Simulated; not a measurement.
OH on the 1x1 (0001) surface of hexagonal WC (cut with top plane W), one in a 2x2 cell, energies for each (29.6 Å²). Energies are against H2O(g) − ½ H2(g), without zero-point or thermal terms; each row is named by its start.

Method: PBE (plane waves to 420 eV, PAW).

Model: 30-atom slab, 8.4 Å thick at the start under the adsorbate (thin: gaps and levels are the slab's own), 6x6x1 mesh, Fermi-Dirac 0.1 eV, dipole correction, 12 atoms held, the rest relaxed; each run with such symmetry as its start has; spin where the adsorbate may keep a moment, no spin-orbit, no U, no dispersion correction.

A negative adsorption energy means that the adsorbate is more stable on the surface than in its reference. Heights count from the host atoms within 0.3 Å of the top one.

```json
[
 {"starting site": "top W", "E_ads (eV)": "-0.22", "height (Å)": "2.07", "nearest host atom (Å)": "W 1.96", "bonded to": "W", "Δ work function (eV)": "-0.25", "lateral drift (Å)": "0.2", "moment (μB)": "0.0"},
 {"starting site": "over C at depth 1.4 Å", "E_ads (eV)": "-1.23", "height (Å)": "1.34", "nearest host atom (Å)": "W 2.18", "bonded to": "3 W", "Δ work function (eV)": "-2.02", "lateral drift (Å)": "0.0", "moment (μB)": "–"},
 {"starting site": "hollow W-W-W", "E_ads (eV)": "___", "height (Å)": "___", "nearest host atom (Å)": "W 2.25", "bonded to": "3 W", "Δ work function (eV)": "-1.62", "lateral drift (Å)": "0.0", "moment (μB)": "–"},
 {"starting site": "bridge W-W (span 2.9 Å)", "E_ads (eV)": "-1.23", "height (Å)": "1.34", "nearest host atom (Å)": "W 2.18", "bonded to": "3 W", "Δ work function (eV)": "-2.02", "lateral drift (Å)": "0.8", "moment (μB)": "–"}
]
```

Q: Complete the blanks.

A: 
- hollow W-W-W, E_ads (eV): -0.64
- hollow W-W-W, height (Å): 1.49
